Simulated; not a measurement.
```yaml
crystal:
  lattice:
    - [3.86904, 0.00000, 0.00000]
    - [0.00000, 3.86904, 0.00000]
    - [0.00000, 0.00000, 11.40052]
  atoms:
    - { symbol: Si, position: [0.00000, 0.00000, 0.99989] }
    - { symbol: Si, position: [0.50000, 0.00000, 0.11937] }
    - { symbol: Si, position: [0.50000, 0.50000, 0.23946] }
    - { symbol: Si, position: [0.00000, 0.50000, 0.35894] }
    - { symbol: Ge, position: [0.00000, 0.00000, 0.48366] }
    - { symbol: Ge, position: [0.50000, 0.00000, 0.61435] }
    - { symbol: Ge, position: [0.50000, 0.50000, 0.74448] }
    - { symbol: Ge, position: [0.00000, 0.50000, 0.87517] }
```

Computed with PBE (plane waves to 420 eV, PAW). Scalar-relativistic, without spin–orbit coupling; PBE gaps are too small against experiment. Its k-point mesh 8×8×3, Fermi–Dirac width 0.01 eV.

Task: This cell holds two materials in layers. Name them, and give its gap.

Result: A (001) superlattice of 2 double layers of Si and 2 of Ge (both in the zinc blende type), in-plane lattice that of Si; the cell holds Si4Ge4.
| Quantity | Result |
|---|---|
| strain of bulk Ge held on this lattice, in plane and along the normal | -5.03 %, then +3.50 % |
| PBE gap of the superlattice over the mesh and listed points off it | 0.30 eV |
